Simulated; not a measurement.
A relaxation of cell and atoms of Ag3O4 (P2_1/c, 14 atoms in the cell) with the program.

Level of theory: PBEsol, default PAW files made with PBE (plane waves).

```
CELL_PARAMETERS angstrom
      3.57870     0.00000     0.00000
      0.00000     9.20790     0.00000
     -1.57767     0.00000     5.45348
ATOMIC_POSITIONS crystal
  O  0.96340 0.18810 0.17560
  O  0.03660 0.68810 0.32440
  O  0.03660 0.81190 0.82440
  O  0.96340 0.31190 0.67560
  Ag 0.71510 0.35800 0.95190
  Ag 0.28490 0.85800 0.54810
  Ag 0.28490 0.64200 0.04810
  Ag 0.71510 0.14200 0.45190
  O  0.51210 0.45010 0.22640
  O  0.48790 0.95010 0.27360
  O  0.48790 0.54990 0.77360
  O  0.51210 0.04990 0.72640
  Ag 0.00000 0.00000 0.00000
  Ag 0.00000 0.50000 0.50000
```

Reference input (self-consistent single point, DFT, PBEsol, plane waves, default PAW files made with PBE): basis.ecutwfc = 420 eV; kpoints.mp_grid.grid = 8 3 5; hamiltonian.xc = pbesol; hamiltonian.pseudopotentials = {kind: paw} (the program's default PAW files); scf.occupations.method = gaussian; scf.occupations.width = 0.2 eV. This run's input differs from it in these lines:

```diff
@@ -30,2 +30,4 @@
   occupations: { method: gaussian, width: 0.2 }
+relax:
+  cell: {}
 output:
```

Output, abridged:

```
   [... SCF lines of the steps left out ...]
relax step   1: F+E_penalty+E_count = -49600.88902747 eV  Δ(F+E_penalty+E_count) = +0.000e0 eV  max|allowed force component| = 1.911e-1 eV/Å  Δτ_max = 0.0000 Å  P = -1.565 GPa  Ω = 179.705 Å³  (8 SCF iters, dr2 threshold 1.00e-7 eV, accepted)
relax step   2: F+E_penalty+E_count = -49600.92247232 eV  Δ(F+E_penalty+E_count) = -3.344e-2 eV  max|allowed force component| = 1.099e-1 eV/Å  Δτ_max = 0.0208 Å  P = -0.666 GPa  Ω = 179.634 Å³  energy of the carried Pulay correction = +2.720e-4 eV  [...]
   [... lines left out ...]
relax step   8: F+E_penalty+E_count = -49600.93857140 eV  Δ(F+E_penalty+E_count) = -1.946e-4 eV  max|allowed force component| = 7.892e-4 eV/Å  Δτ_max = 0.0017 Å  P = +0.004 GPa  Ω = 180.807 Å³  energy of the carried Pulay correction = -1.802e-3 eV  [...]
relax step   9: F+E_penalty+E_count = -49600.94059450 eV  Δ(F+E_penalty+E_count) = -2.023e-3 eV  max|allowed force component| = 8.303e-4 eV/Å  Δτ_max = 0.0000 Å  P = +0.008 GPa  Ω = 180.807 Å³  stress off target by 3.96e-2 GPa  SCF on the basis [...]
basis re-selected at this cell: Δ(F+E_penalty+E_count) = -2.023e-3 eV, ΔP = +0.004 GPa vs the last step
the relaxation is at rest under the 4 symmetry operations that the run kept from its start: a minimum is not shown …
Stability not checked: this state was not tested for a lower state beside it, because too few of the mixer's solves of this state at the end of the SCF gave a …
Free energy (F): -49600.940595 eV
Internal energy: -49600.791805 eV  (E = F + TS)
   [... lines left out ...]
Fermi energy:    10.988086 eV
  cell:  # Å, volume = 180.8070 Å³
   [... lines left out ...]
    - { symbol: O, position: [0.4750471365762807, 0.5456752731435659, 0.7716320827058103] }
    - { symbol: O, position: [0.5249528634237193, 0.04567527314356601, 0.7283679172941895] }
    - { symbol: Ag, position: [1.1136164946610345e-20, 1.1774695342971822e-20, 1.5443225651896502e-20] }
    - { symbol: Ag, position: [0.0, 0.4999999999999999, 0.49999999999999994] }
```

The run converged. 

Summary of the result:
```
Property                                                                                                              Value
-----------------------------------------------  --------------------------------------------------------------------------
Free energy E − TS (on the zero of these files)                                                              -49600.9406 eV
Fermi level (on the code's own zero)                                                                               10.99 eV
Pressure                                                                                                           0.01 GPa
Largest force (vector length)                                                                                    0.001 eV/Å
Final cell                                       a = 3.629 Å, b = 9.165 Å, c = 5.625 Å, α = 90.00°, β = 104.89°, γ = 90.00°
Final volume per atom                                                                                              12.91 Å³
Relaxation steps                                                                                                          9
```

The starting cell comes from a database of published, mostly measured structures (it also holds non-ambient and calculated ones), without a prior relaxation at this level. The relaxation keeps the symmetry of its start, so its end need not be a minimum. The program's pressure includes its estimate of the finite-basis (Pulay) stress. Without the estimate this run gives -0.60 GPa. The run gives no clean gap (levels at the Fermi energy touch, overlap or are partly filled at this smearing), which alone does not show that the compound is a metal. The run is without spin polarisation, although each Ag3O4 unit has an odd number of electrons: a magnetic state, which could open a gap and shift the cell, was not tried.

Cost on one core of a shared machine: roughly 8 min.

Keys are those of the program.
